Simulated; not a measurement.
Consider a periodic stack without vacuum, bcc Mo (0 0 1) on zinc-blende InSb (0 0 1) (film strained to the substrate, started from cuts of the bulks and a machine-learned relaxation; slabs In4Sb4 and Mo12, which can lie off the formulas): substrate slab In4Sb4, film Mo12, surface cells [[1, 0], [1, 1]] and [[-1, 1], [-1, -1]], film strained by +5.0 and +5.0 %, outermost planes Sb/In and Mo/Mo as cut, which need not be the usual terminations and can put a slab off its formula. Its start:

```xyz
20
Lattice="4.6934 0.0000 0.0085 0.0000 4.6934 -0.1117 -1.0958 -0.5504 21.2818" Properties=species:S:1:pos:R:3 pbc="T T T"
In     0.1562    -0.0597     5.4513
In     2.2993     1.1489     2.3313
In     1.2285     0.2720    11.2776
In     1.8297     2.1475     8.6471
Sb    -0.0483     2.2449     3.7202
Sb     2.3291    -1.2114     0.6143
Sb    -1.0913     2.6484    11.3514
Sb     2.5003    -0.2341     7.1821
Mo     3.6138     2.7259    14.3660
Mo     1.2640     0.3766    14.3959
Mo     3.5862     0.3425    13.0387
Mo     1.2490     2.6722    12.9958
Mo     3.6260     2.8149    17.3473
Mo     1.2737     0.4685    17.4019
Mo     3.6237     0.4298    15.9666
Mo     1.2743     2.7764    15.9052
Mo     3.5971     2.8866    20.1903
Mo     1.2592     0.5460    20.3052
Mo     3.6181     0.5102    18.9483
Mo     1.2728     2.8565    18.8529
```

The start was prepared with a machine-learned potential, and the result is one local minimum, with the in-plane cell held and forces under 0.04 eV/Å; either slab can end far from its bulk form.

Level of theory: PBE (plane waves to 420 eV, PAW). Scalar-relativistic, without spin–orbit coupling; the runs are not spin-polarised. Its k-point mesh 7×7×1, Fermi–Dirac width 0.05 eV.

Question: Predict the relaxed interface.

Answer: 
* **form of the InSb slab**: no longer zinc blende; its atoms end in four layers that each hold both In and Sb, like a distorted rock salt, so the values below are not those of a zinc-blende InSb contact
* **interface area**: 22.0 Å²
* **period**: 19.28 Å
* **heights between the nearest atoms of the two slabs at the two interfaces**: 1.69 and 1.70 Å
* **In–Mo contacts across the interfaces within 1.22 times the sum of covalent radii**: 10, mean 3.03 Å
* **Mo–Sb contacts across the interfaces within 1.22 times the sum of covalent radii**: 10, mean 2.93 Å
